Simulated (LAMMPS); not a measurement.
Symmetric tilt boundaries about [001] in Cu3Au (L1_2) at 0 K, each the lowest of many starting structures.

Computed with classical force field (static), pair style eam, the elements' _u3.eam files (universal-3 set of Foiles, Baskes and Daw); code LAMMPS.

```json
[
 {"rotation (°)": "22.6", "energy": "0.620 J/m²", "Σ": "13", "excess volume": "0.18 Å", "plane": "(510)"},
 {"rotation (°)": "28.1", "energy": "0.593 J/m²", "Σ": "17", "excess volume": "0.13 Å", "plane": "(410)"},
 {"rotation (°)": "36.9", "energy": "0.619 J/m²", "Σ": "5", "excess volume": "0.19 Å", "plane": "(310)"},
 {"rotation (°)": "53.1", "energy": "0.566 J/m²", "Σ": "5", "excess volume": "0.20 Å", "plane": "(210)"},
 {"rotation (°)": "67.4", "energy": "0.555 J/m²", "Σ": "13", "excess volume": "0.11 Å", "plane": "(320)"},
 {"rotation (°)": "73.7", "energy": "0.468 J/m²", "Σ": "25", "excess volume": "0.12 Å", "plane": "(430)"}
]
```

Caution (rows 22.6; 28.1; 67.4; 73.7): the lowest energy was reached by only one start, so a lower structure may have been missed.

Caution (rows 36.9; 53.1; 67.4): these cells are slightly off the 3:1 ratio of Cu to Au, so their boundary energies also depend on the reference energies taken for the surplus atoms, and comparing them with the other rows is less certain.
